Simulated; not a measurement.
Start from WC (space group P-6m2, No. 187; a = 2.913 Å, c = 2.835 Å; relaxed with 0.1 eV smearing).

Structures relaxed with r2SCAN, without spin-orbit coupling.

Base:

Simulated powder pattern, Cu Kα1, λ = 1.54056 Å (kinematic, ideal powder, no thermal factors, no anomalous dispersion; the 8 strongest lines at most, above 2 %, up to 2θ = 90°):

| 2θ (°) | I/Imax (%) | hkl |
|---|---|---|
| 31.53 | 42 | (001) |
| 35.56 | 100 | (100) |
| 48.25 | 96 | (101) |
| 63.86 | 22 | (110) |
| 72.97 | 25 | (111) |
| 75.29 | 12 | (200) |
| 77.11 | 23 | (102) |
| 83.89 | 20 | (201) |

Modification: every lattice vector is shortened by 2.00 %; the atoms relax in the strained cell.

After the change:

Simulated powder pattern, Cu Kα1, λ = 1.54056 Å (kinematic, ideal powder, no thermal factors, no anomalous dispersion; the 8 strongest lines at most, above 2 %, up to 2θ = 90°):

| 2θ (°) | I/Imax (%) | hkl |
|---|---|---|
| 32.19 | 43 | (001) |
| 36.31 | 100 | (100) |
| 49.30 | 95 | (101) |
| 65.33 | 22 | (110) |
| 74.71 | 25 | (111) |
| 77.10 | 12 | (200) |
| 78.99 | 23 | (102) |
| 86.01 | 20 | (201) |

The indices refer to the base's conventional cell; one index is shown for lines that coincide.

Stability against distortions was not tested. All final runs are without spin polarisation.
